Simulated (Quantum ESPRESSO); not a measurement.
A self-consistent single point of a (100) slab of CaO (cut from a parent of space group no. 225; 8 atoms in the cell) with Quantum ESPRESSO.

Method: PBE, GBRV 1.5 ultrasoft (PBE) pseudopotentials (plane waves; Quantum ESPRESSO).

```yaml
crystal:
  lattice:
    - [3.41139, 0.00000, 0.00000]
    - [-3.41139, 3.41139, 0.00000]
    - [0.00000, 0.00000, 21.23662]
  atoms:
    - { symbol: Ca, position: [0.00000, 0.00000, 0.44321] }
    - { symbol: Ca, position: [0.00000, 0.50000, 0.32962] }
    - { symbol: Ca, position: [0.00000, 0.00000, 0.67038] }
    - { symbol: Ca, position: [0.00000, 0.50000, 0.55679] }
    - { symbol: O, position: [0.00000, 0.00000, 0.32962] }
    - { symbol: O, position: [0.00000, 0.50000, 0.44321] }
    - { symbol: O, position: [0.00000, 0.00000, 0.55679] }
    - { symbol: O, position: [0.00000, 0.50000, 0.67038] }
```

Reference input (self-consistent single point, DFT, PBE, plane waves, GBRV 1.5 ultrasoft (PBE) pseudopotentials): ecutwfc = 40 Ry; ecutrho = 200 Ry; occupations = smearing; smearing = fermi-dirac; degauss = 0.00147 Ry; mixing_mode = local-TF; potentials = {Ca: ca_pbe_v1.uspp.F.UPF, O: o_pbe_v1.2.uspp.F.UPF}; K_POINTS = automatic 5 5 1 0 0 0; conv_thr = 1e-11 Ry; mixing_beta = 0.4. This run's input differs from it in these lines:

```diff
@@ -13,4 +13,4 @@
     ntyp = 2
-    ecutwfc = 40
-    ecutrho = 200
+    ecutwfc = 20
+    ecutrho = 100
     occupations = 'smearing'
```

The program printed (abridged):

```
     Self-consistent Calculation

     iteration #  1     ecut=    20.00 Ry     beta= 0.40

---- Real-time Memory Report at c_bands before calling an iterative solver
           133 MiB given to the printing process from OS
            41 MiB allocation reported by mallinfo(arena+hblkhd)
------------------

     negative rho (up, down):  3.338E-03 0.000E+00

     total energy              =    -429.18861289 Ry
     estimated scf accuracy    <       1.61803466 Ry

     iteration #  2     ecut=    20.00 Ry     beta= 0.40

---- Real-time Memory Report at c_bands before calling an iterative solver
   [... lines left out ...]
           164 MiB given to the printing process from OS
            57 MiB allocation reported by mallinfo(arena+hblkhd)
------------------

     negative rho (up, down):  6.481E-03 0.000E+00

     total energy              =    -429.08556642 Ry
     estimated scf accuracy    <          1.2E-11 Ry

     iteration # 26     ecut=    20.00 Ry     beta= 0.40

---- Real-time Memory Report at c_bands before calling an iterative solver
           164 MiB given to the printing process from OS
            57 MiB allocation reported by mallinfo(arena+hblkhd)
------------------

     negative rho (up, down):  6.481E-03 0.000E+00
     End of self-consistent calculation

     the Fermi energy is     2.3862 ev

!    total energy              =    -429.08556642 Ry
     estimated scf accuracy    <          2.0E-12 Ry
     smearing contrib. (-TS)   =       0.00000000 Ry
     internal energy E=F+TS    =    -429.08556642 Ry

     convergence has been achieved in  26 iterations

     negative rho (up, down):  6.481E-03 0.000E+00

     Forces acting on atoms (cartesian axes, Ry/au):

     atom    1 type  1   force =     0.00000000    0.00000000   -0.00415872
     atom    2 type  1   force =     0.00000000    0.00000000   -0.00229082
     atom    3 type  1   force =     0.00000000    0.00000000    0.00229082
     atom    4 type  1   force =     0.00000000    0.00000000    0.00415872
     atom    5 type  2   force =     0.00000000    0.00000000    0.00766830
   [... lines left out ...]
     Total force =     0.015534     Total SCF correction =     0.000005
   [... lines left out ...]

     negative rho (up, down):  6.481E-03 0.000E+00
          total   stress  (Ry/bohr**3)                   (kbar)     P=     -315.48
  -0.00217606   0.00000000   0.00000000         -320.11        0.00        0.00
   0.00000000  -0.00217606   0.00000000            0.00     -320.11        0.00
   0.00000000   0.00000000  -0.00208169            0.00        0.00     -306.23

   JOB DONE.
```

The run converged in 26 iterations. Against the reference run the free energy goes up by 1.53 eV/atom, the largest force moves little (0.193 to 0.197 eV/Å) and the gap on the mesh goes from 2.892 to 2.684 eV. Other forces aren't converged at 20 Ry: the one on the outer Ca atoms turns from inwards (0.028 eV/Å) to outwards (0.059 eV/Å). The pressure goes from -1.4 to -31.5 GPa, so the printed stress is mostly an artefact of the low cutoff.

The starting cell has typed, rounded lattice constants, without a prior relaxation at this level. The slab is cut from that crystal, and its faces are unrelaxed. Its lattice was rescaled by up to half a per cent. Spin polarisation is off, which suits this closed-shell, non-polar face; a gap of a slab can lie between surface states.

Cost on one core of a shared machine: roughly 40 s.
